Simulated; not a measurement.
A computed series for Sn: response to strain

Take Sn in the diamond structure (space group Fd-3m, No. 227; a = 6.656 Å; relaxed with 0.1 eV smearing) as the base. Axes: x, y, z lie along the cube axes.

Strains are applied to the cell and any free atomic positions relax; under biaxial strain the out-of-plane vector relaxes too.

Method: DFT with PBE, PAW potentials and a 420 eV plane-wave cutoff, no SOC.

Candidates:
(a) biaxial strain +2.50 %, plane normal [111], relaxed out of plane
(b) biaxial strain −2.50 %, plane normal [111], relaxed out of plane
(c) biaxial strain −1.25 %, plane normal [111], relaxed out of plane
(d) biaxial strain −1.67 %, plane normal [111], relaxed out of plane

Problem. Order them by out-of-plane strain, highest first.

Solution. (b) biaxial strain −2.50 %, plane normal [111], relaxed out of plane (+1.41 %), (d) biaxial strain −1.67 %, plane normal [111], relaxed out of plane (+0.92 %), (c) biaxial strain −1.25 %, plane normal [111], relaxed out of plane (+0.69 %), (a) biaxial strain +2.50 %, plane normal [111], relaxed out of plane (-1.38 %)

No phonon test of stability was made.
